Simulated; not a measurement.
For Ta2H (C222, No. 21, 3 atoms in the cell; start mp-24082), LDA (plane waves, PAW) gives:

| Property | Result |
|---|---|
| bulk modulus | 223 GPa |
| cohesive energy | 7.44 eV/atom |

Q: What does r²SCAN (plane waves, PAW) give for the same quantities?

A: 
- bulk modulus: 213 GPa (decreases by 4.5 %)
- cohesive energy: 6.27 eV/atom (drops by 1.17 eV/atom)

Changes are worked out from the printed values.

Unless a cell is named, each level is at its own relaxed cell (LDA 12.40, r²SCAN 12.90 Å³/atom).

Levels without +SOC leave out spin–orbit coupling, which shifts energies and cells of such heavy elements.

Caveats: the cohesive energy is against free atoms, with Ta at a spin moment of 5 μB in LDA and 3 μB in r²SCAN, so its change also holds this change of atomic state; the bulk modulus is −V dP/dV from two relaxed cells at ±2 % in volume (LDA, r²SCAN); the relaxation could not lower the start's symmetry, so the cell can be a saddle point above a distorted one (LDA, r²SCAN). The program's density-functional and Hartree–Fock values are scalar-relativistic unless marked +SOC, with PAW data made under PBE.

A start named mp-… is a Materials Project structure, which need not be a measured phase.
